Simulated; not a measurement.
Cell and atoms of amorphous selenium (Se72):

```xyz
72
Lattice="13.2205 -0.9719 0.6834 -0.9719 12.3739 -0.5249 0.6834 -0.5249 12.3400" Properties=species:S:1:pos:R:3 pbc="T T T"
Se    11.2181     9.5509     5.1928
Se     3.9041     9.2861     4.3559
Se     6.5670    -0.2630     2.5733
Se    10.8058    -0.5942    11.4239
Se     3.4999     3.7519    12.0700
Se     1.8767     1.0840     7.7540
Se     7.5578     9.1931     9.9300
Se     2.5236    10.6805     1.8502
Se     6.9042     3.5438     3.1267
Se     5.7837     5.1205     1.5516
Se     2.0164     2.8625     4.0140
Se     4.6762     3.1283     9.0043
Se     4.4520     6.0565     6.5918
Se     9.3843    11.1235     1.9443
Se     6.3728    10.8261     7.2817
Se     6.5821     5.1191     6.7324
Se     6.1711     7.0790     3.6087
Se    10.4759    11.2331     6.8669
Se     2.3925     9.2766     0.0184
Se     3.5548     5.8290    10.8392
Se     1.2197     2.0025    10.7239
Se     8.7425     0.5017     3.0758
Se     1.6040     5.3745     9.6568
Se     2.4263     5.1740     1.9564
Se     4.1072     2.1062     3.1502
Se     9.8583     2.2496     6.6179
Se     4.6607     1.3392     5.4752
Se     9.8111     7.2160     9.7499
Se     6.9549     1.6693     5.8966
Se     1.6018    10.2332     9.2746
Se    11.8727     8.3922    10.3321
Se    13.1259     3.6898     7.7702
Se    11.2056     3.4377    11.4478
Se    11.4771     5.8920     4.3861
Se    13.0065    -0.7885    10.6239
Se     9.3637     5.8923     5.4904
Se     1.9338     8.7827     7.4537
Se    12.0059     6.1491     9.5274
Se    10.9069     6.3385     0.7475
Se     3.6171    10.3313    10.5295
Se     8.9879     9.5006     6.1509
Se     5.8074     8.4245     5.6102
Se     7.2149     9.0618    12.2506
Se     7.3601     2.7766    10.8683
Se    13.3736     4.2571    12.7618
Se     6.9555     5.6290     9.1056
Se     5.8970     1.5055    12.1609
Se     1.6348     0.8733     5.3575
Se     9.7485     2.5934     0.9063
Se    10.1134     0.6400     9.3814
Se     7.2727    -0.4536    12.5574
Se     9.7193     4.4489     7.3825
Se    12.8618     7.0261     5.9697
Se     0.9158     6.9740     1.6099
Se     3.0889     4.1526     7.5966
Se     9.1346     4.1129     2.7101
Se     7.9773    -0.4929     5.6743
Se    11.7304     7.9809     2.2497
Se     8.0185     4.8303    12.2156
Se     8.3799     8.2175     0.7088
Se    11.8225     0.2251     3.7096
Se     0.2635    11.7186     2.0737
Se     4.1541     0.8042     8.3060
Se    12.3740     9.8999     0.8478
Se     2.7070    10.5287     5.8968
Se     7.8755     8.7788     2.9505
Se    12.5613     1.5247     1.9319
Se     1.0469     6.0522     5.5058
Se     5.8273     7.6853     9.2562
Se    12.3201     1.7527     6.7064
Se     1.3892     1.4380     0.3679
Se     7.7816     0.2942     9.3427
```

Calculation: PBE-D3(BJ), scalar-relativistic without spin-orbit coupling, PAW (unnamed code default set, large-core Se) (plane waves to 420 eV).

A CHGNet melt-quench gave the starting glass, which DFT then relaxed. The hot cell started wider than the set density and was brought back towards it in steps. It is the lowest in DFT energy of 4 quenches. It is a model cell: composition and starting density were chosen by hand, and all elements were melted together. The geometry includes D3(BJ) dispersion. Its density started from a set value of 4.25 and ended at 4.72 g/cm³. The simulated quench (nominally 18 K/ps over its main leg) is rapid and tends to freeze in more defects than a deposited or slowly cooled glass has. Values belong to this one cell and scatter from quench to quench. Volume and shape were free in the relaxation. On a 2×2×2 Γ-centred mesh force components of up to 0.25 eV/Å stay, since the relaxation ran on one k-point at (1/4, 1/4, 1/4).

Bonds are counted up to Se-Se 2.68 Å.

Q: Give the coordination numbers, mean bond lengths and angles.

A: 
```yaml
Mean coordination of Se: 2.00 (1 with 1, 70 with 2, 1 with 3)
Mean Se-Se bond: 2.416 Å (spread 0.071 Å, 72 counted)
Bond angle at Se: mean 97.3°, spread 15.3°
```

Q: Which atoms depart from the most common coordination of their element?

A: Se23 has 1 (Se20 2.33 Å); Se45 has 3 (Se39 2.39 Å, Se54 2.66 Å, Se33 2.66 Å).
